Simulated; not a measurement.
## A computed series for HfO2: alloy series

Take HfO$_{2}$ in the fluorite structure (space group Fm-3m, No. 225; a = 5.098 Å) as the base.

The other end (x = 1) is ZrO2 in the fluorite structure (space group Fm-3m, No. 225): 11.16 Å³/atom, gap 3.32 eV; this end may not be an ambient phase.

Zr replaces a fraction x of Hf; each row is one arrangement (x, atoms in the cell, starting space group or random), fully relaxed.

Calculations: PBE (PAW; 420 eV plane waves; without spin-orbit coupling).

Notes on the quantities. gap character: in this cell's own zone, which can be folded.

| variant | band gap | gap character | volume per atom |
|---|---|---|---|
| base | 3.75 eV | – | 11.04 Å³ |
| x(Zr) = 0.25, 12 atoms, Cmmm | … | indirect, T → Γ | 11.07 Å³ |
| x(Zr) = 0.25, 12 atoms, Pm-3m | 3.39 eV | direct at Γ | 11.07 Å³ |
| x(Zr) = 0.25, 12 atoms, I4/mmm | 3.45 eV | indirect, M → Γ | 11.07 Å³ |
| x(Zr) = 0.333, 9 atoms, I4/mmm | … | … | 11.08 Å³ |
| x(Zr) = 0.333, 9 atoms, P-3m1 | 3.50 eV | indirect, M → Γ | 11.08 Å³ |
| x(Zr) = 0.5, 12 atoms, I4_1/amd | 3.46 eV | direct at Γ | 11.10 Å³ |
| x(Zr) = 0.5, 12 atoms, C2/m | 3.45 eV | … | 11.10 Å³ |
| x(Zr) = 0.667, 9 atoms, Immm | 3.39 eV | indirect, R → Γ | 11.12 Å³ |
| x(Zr) = 0.75, 12 atoms, P4/mmm | 3.31 eV | indirect, M → Γ | 11.13 Å³ |

Q: Some entries are withheld; estimate them.

A: 
- x(Zr) = 0.25, 12 atoms, Cmmm, band gap: 3.42 eV
- x(Zr) = 0.333, 9 atoms, I4/mmm, band gap: 3.48 eV
- x(Zr) = 0.333, 9 atoms, I4/mmm, gap character: indirect, X → Γ
- x(Zr) = 0.5, 12 atoms, C2/m, gap character: indirect, Y₂ → Γ

These are small ordered cells, not random alloys; other orderings at the same x differ. With Hf present, leaving out spin-orbit coupling can change the band edges. No phonon test of stability was made. This is not the structure that HfO2 has at room temperature and ambient pressure. This is not the structure that ZrO2 has at room temperature and ambient pressure. Labels are those of the standard path for the cell's own space group.
